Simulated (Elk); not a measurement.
# Short convergence ladders for Sr (Fm-3m, 1 atom in the cell)

```xyz
1
Lattice="0.0000 3.0309 3.0309 3.0309 0.0000 3.0309 3.0309 3.0309 0.0000" Properties=species:S:1:pos:R:3 pbc="T T T"
Sr     0.0000     0.0000     0.0000
```

Base method: PBE, all-electron FP-LAPW, Elk's shipped species files, APW+lo basis with extra local orbitals (Elk).

Base settings: xctype = 20; rgkmax = 8; stype = 3; swidth = 0.00367493 Ha; ngridk = 4 4 4; gmaxvr = 14 1/bohr; nxlo = 2; lorbcnd = true; lmaxi = 3.

**The width of Fermi-Dirac smearing**

In this ladder: ngridk = 7 7 7.

Narrow widths need finer meshes than wide ones, so the last steps can hold mesh noise.

Only quantities that move along the ladder and can be compared are tabulated.

| swidth | free energy less the last step's (meV/atom) | energy extrapolated to zero width less the last step's (meV/atom) |
|---|---|---|
| 0.0367493 Ha | -1805.30 | -243.90 |
| 0.0183747 Ha | -445.29 | -18.92 |
| 0.0110248 Ha | -108.16 | 1.97 |
| 0.00734986 Ha | 0.00 | 0.00 |

Widest swidth that holds the energy extrapolated to zero width within 1 meV/atom: not settled: the last two steps still differ by 2.0 meV/atom, over half the tolerance, so the ladder does not show it.

Widest swidth that holds the free energy within 5 meV/atom: not settled: the last two steps still differ by 110 meV/atom, over half the tolerance, so the ladder does not show it.

The extrapolation to zero width removes most of the smearing's effect on the energy.

**The width of Gaussian smearing**

In this ladder: stype = 0; ngridk = 7 7 7.

Only quantities that move along the ladder and can be compared are tabulated.

| swidth | total energy (no entropy term) less the last step's (meV/atom) |
|---|---|
| 0.0367493 Ha | 325.52 |
| 0.0183747 Ha | 76.20 |
| 0.0110248 Ha | 19.93 |
| 0.00734986 Ha | 6.59 |
| 0.00367493 Ha | 2.49 |
| 0.00183747 Ha | 1.76 |
| 0.000734986 Ha | 0.39 |
| 0.000367493 Ha | 0.00 |

Widest swidth that holds the total energy (no entropy term) within 2 meV/atom of the last step, with all finer ones: 0.00183747 Ha; the step before is off by 2.5 meV/atom. The mesh is held fixed, and at the narrowest widths its noise can be as large as these differences, so this isn't a generally safe width.

**The width of Methfessel-Paxton smearing**

In this ladder: stype = 1; ngridk = 7 7 7.

Only quantities that move along the ladder and can be compared are tabulated.

```csv
swidth,total energy (no entropy term) less the last step's (meV/atom)
0.0367493 Ha,19.74
0.0183747 Ha,-18.22
0.0110248 Ha,-9.10
0.00734986 Ha,-2.73
0.00367493 Ha,2.09
0.00183747 Ha,1.14
0.000734986 Ha,-0.14
0.000367493 Ha,0.00
```

Widest swidth that holds the total energy (no entropy term) within 1 meV/atom of the last step, with all finer ones: 0.000734986 Ha; the step before is off by 1.1 meV/atom. Here too the mesh is held fixed: the changes of sign and the last few meV/atom can be mesh noise, so this doesn't show that Methfessel-Paxton smearing needs so narrow a width.

On the base run: the starting cell has typed, rounded lattice constants, without a prior relaxation at this level. Its lattice was rescaled by up to half a per cent. Values depend on the basis (sphere radii, cutoffs, local orbitals), which need not be converged. Without a gap this mesh is coarse (it stands for a supercell whose shortest vector is 17 Å).

Left out of this page: 1 run of the series outside the window shown, repeating another row's setting, or not comparable.
